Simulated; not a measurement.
Cu on the 1x1 (10-10) surface of wurtzite GaN (cut with top plane Ga + N), one in a 1x1 cell, started at the site 'bridge Ga-Ga-Ga-N-N-N (span 3.3 Å)'

Host crystal: wurtzite GaN, with a band gap (PBE, scalar-relativistic without spin-orbit coupling).

Level of theory: PBE (plane waves to 420 eV, PAW).

Slab: 17 atoms, 9.3 Å thick at the start under the adsorbate (thin: gaps and levels are the slab's own); k 6x4x1, smearing 0.01 eV, dipole-corrected; 8 atoms held, the rest relaxed; start symmetry kept, larger cells not searched; spin-polarised, no spin-orbit, no U, no dispersion correction. The starting moment vanished. With an odd number of electrons and no moment, the slab is a metal: the gap listed below is an artefact of the coarse k-mesh, where a partly filled band has no level near the Fermi level, and the highest filled level is only that of the sampled k-points. At the end it is bonded to 3 Ga + 2 N. In PBE this state lies 0.19 eV over the lowest of the starts that converged ('top Ga').

```
Property                                                                                                                 Result
--------------------------------------------------------------------------------------  ---------------------------------------
adsorption energy against an atom of fcc Cu                                                                             1.79 eV
gap of the slab on its k-mesh                                                                                           0.52 eV
highest filled level below the top vacuum level                                                                         4.36 eV
change of the step from the bottom to the top vacuum level, against the clean slab                                     -0.22 eV
energy released by relaxation                                                                                           0.35 eV
height of the binding atom over the mean of the host atoms within 0.3 Å of the top one                                  1.417 Å
magnetic moment of the cell                                                                                             0.00 μB
nearest host atoms of the binding atom                                                  N at 2.23 Å, Ga at 2.53 Å, Ga at 2.68 Å
largest move of a host atom                                                                                              0.32 Å
cost                                                                                                    roughly 18 core-minutes
```

A negative adsorption energy means that the adsorbate is more stable on the surface than in its reference.
